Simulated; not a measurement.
CdS under load (space group I-4m2), r2SCAN with spin-orbit coupling, rigid bands. Condition of this run: biaxial stress xx = yy = -1 GPa (compression positive) (the target of the relaxation). Band gap 1.41 eV, N_c = 1.60e18 cm⁻³ and N_v = 1.50e19 cm⁻³ at 300 K, conductivity masses along x (a = (0.00, 3.01, 2.83) Å; b = (3.01, 0.00, 2.83) Å; c = (3.01, 3.01, 0.00) Å) of 0.165 mₑ (electrons) and 0.880 mₑ (holes). Take k_BT = 0.02585 eV.

**Question.** What built-in voltage has an abrupt junction with N_A = 1e16 and N_D = 1e17 cm⁻³, all dopants ionised?

**Answer.** V_bi = E_g/e − (k_BT/e) ln(N_c N_v/(N_A N_D)) = 1.41 − 0.02585 × 10.09 = 1.15 V, for the computed gap.

**Question.** Find the intrinsic carrier density and the intrinsic Fermi level.

**Answer.** n_i = √(N_c N_v) exp(−E_g/2k_BT) = 4.90e18 × exp(−27.27) = 7.0e6 cm⁻³. The level lies (k_BT/2) ln(N_v/N_c) = 29 meV from mid-gap (positive towards the conduction band). Each 0.1 eV added to the gap lowers n_i by a factor of 6.9.

**Question.** What thermal injection velocity √(2k_BT/πm) limits a ballistic channel along the direction named?

**Answer.** 1.32e7 cm/s for electrons and 5.74e6 cm/s for holes, a ratio of √(m_h/m_e) = 2.31, for dilute carriers.

Rigid bands with the computed gap; masses take one relaxation time for all states.
